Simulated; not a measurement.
O interstitial in wurtzite GaN (start: void with 3N nearest; 96-site cell, 2×2×2 shifted sampling). The numbers are results of PBE, PAW (plane waves to 420 eV), not measurements. Total energies of the localised charge states, counted from that of charge +1, and their image corrections (point charge with alignment); the host's valence-band maximum lies at 9.259 eV on the cells' energy zero and its gap is 1.71 eV.

| charge | moment (μB) | E − E(first) (eV) | correction (eV) |
|---|---|---|---|
| +1 | 1.0 | 0.000 | 0.245 |
| 0 | not spin-polarised | 9.986 | 0.000 |
| −1 | 1.0 | 21.812 | 0.105 |
| −2 | not spin-polarised | 31.788 | 0.534 |

Task: Derive the transition levels above the valence-band maximum and say which of them are thermodynamic.

Result: A level is the Fermi energy at which two charges have equal formation energy: ε(q/q′) = [E(q′) + corr(q′) − E(q) − corr(q)] / (q − q′) − E_VBM.
ε(+1/0) = [(9.986 + 0.000) − (0.000 + 0.245)] / 1 − 9.259 = 0.48 eV
ε(0/−1) = [(21.812 + 0.105) − (9.986 + 0.000)] / 1 − 9.259 = 2.67 eV
ε(−1/−2) = [(31.788 + 0.534) − (21.812 + 0.105)] / 1 − 9.259 = 1.15 eV
(0/−1) lies above (−1/−2), so charge −1 is the most stable at no Fermi energy, and neither level is thermodynamic. The direct level (0/−2) is their mean and lies above the conduction-band minimum. As (0/−1) itself lies far above the gap of 1.71 eV, the −1 state found here is higher in energy than the neutral defect with a free electron at the band edge, and its two levels shouldn't be read as properties of a bound state.
Thermodynamic levels at least 0.1 eV inside the gap: (+1/0) at 0.48 eV. They hold to tenths of an eV in this cell. Charges with a result: +1, 0, −1, −2. Others weren't obtained, and one of them could lie lower, also by skipping a charge. The geometries come from one start. Flagged in the runs: a host whose relaxation on this sampling wasn't shown to rest, a strain field that reaches the edge of the cell.
